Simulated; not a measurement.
**A computed series for SnTe: pressure series**

The parent structure is SnTe in the rock salt structure (space group Fm-3m, No. 225; a = 6.371 Å).

Cell and atoms are relaxed at each pressure.

Method: r2SCAN, no SOC, earlier PAW set.

Computed cases, in order: pressure −2 GPa; pressure −1 GPa; 0 GPa (base); pressure 0.9 GPa; pressure 2.1 GPa; pressure 9 GPa; pressure 15 GPa; pressure 22.5 GPa; pressure 30 GPa.

Task: Between which two neighbouring cases does the band gap open or close?

Result: Between pressure 0.9 GPa (0.07 eV) and pressure 2.1 GPa (zero). The whole series: pressure −2 GPa: 0.28 eV; pressure −1 GPa: 0.20 eV; 0 GPa (base): 0.13 eV; pressure 0.9 GPa: 0.07 eV; pressure 2.1 GPa: zero; pressure 9 GPa: zero; pressure 15 GPa: zero; pressure 22.5 GPa: zero; pressure 30 GPa: zero.

Spin-orbit coupling, missing from the scalar runs, can matter with Te. Load acts through the strain it causes; cell and atoms are relaxed under it. Stability against distortions was not tested. No other phases were tried under pressure. The final runs are not spin-polarised. A zero or small gap of SnTe can be the functional's error rather than a property of the material.
